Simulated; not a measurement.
**Response to strain in Al**

Start from Al in the fcc (Cu type) structure (space group Fm-3m, No. 225; a = 4.041 Å; relaxed with 0.1 eV smearing). Axes: x, y, z lie along the cube axes.

Strains are applied to the cell and any free atomic positions relax; under biaxial strain the out-of-plane vector relaxes too.

The values are results of Kohn–Sham DFT with the PBE functional, run with PAW and 420 eV plane waves, scalar-relativistic without spin-orbit coupling, not measurements.

Candidates:
(a) biaxial strain +0.83 %, plane normal [111], relaxed out of plane
(b) biaxial strain −2.08 %, plane normal [111], relaxed out of plane
(c) biaxial strain −1.67 %, plane normal [111], relaxed out of plane
(d) biaxial strain −1.25 %, plane normal [111], relaxed out of plane
(e) biaxial strain −0.83 %, plane normal [111], relaxed out of plane

**Question.** Order them by out-of-plane strain, lowest first.

**Answer.** (a) biaxial strain +0.83 %, plane normal [111], relaxed out of plane (-0.85 %), (e) biaxial strain −0.83 %, plane normal [111], relaxed out of plane (+0.86 %), (d) biaxial strain −1.25 %, plane normal [111], relaxed out of plane (+1.29 %), (c) biaxial strain −1.67 %, plane normal [111], relaxed out of plane (+1.68 %), (b) biaxial strain −2.08 %, plane normal [111], relaxed out of plane (+2.04 %)

Stability against distortions was not tested.
